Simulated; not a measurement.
**6H silicon carbide: the defect Sn on the Si site**

Level of theory: PBE, PAW (plane waves to 420 eV). Cell: 144 sites, 3×2×1 repeats of a cell of 24 atoms; final energies on a 2×2×1 shifted mesh. Site at the start: the Si(h) site. No image correction is given for the charged cells, since their carriers aren't localised at the defect. Host gap at this level: 2.02 eV. Finite-size and sampling errors can reach tenths of an eV here. Levels are measured in PBE's own, too narrow, gap. Spin–orbit coupling is left out. Each state is the lowest found from its start.

Charges with a result: +1, 0, −1. Others weren't obtained, and one of them could lie lower, also by skipping a charge.

| charge | moment (μB) | largest move off a lattice site (Å) | image correction with alignment (eV) |
|---|---|---|---|
| +1* | quenched | 0.21 | – |
| 0 | not spin-polarised | 0.21 | 0.00 |
| −1* | fractional | 0.21 | – |

* At this level the carrier isn't localised at the defect: at charge +1 holes occupy the valence band; at charge −1 electrons occupy the conduction band. Such a state is shallow or no state of the defect, and this cell gives it no level.

Starting moments that weren't kept: charge +1 began with 1 μB and ended with 0.0.

Flagged in the runs: a doubtful potential alignment, a host whose relaxation on this sampling wasn't shown to rest.
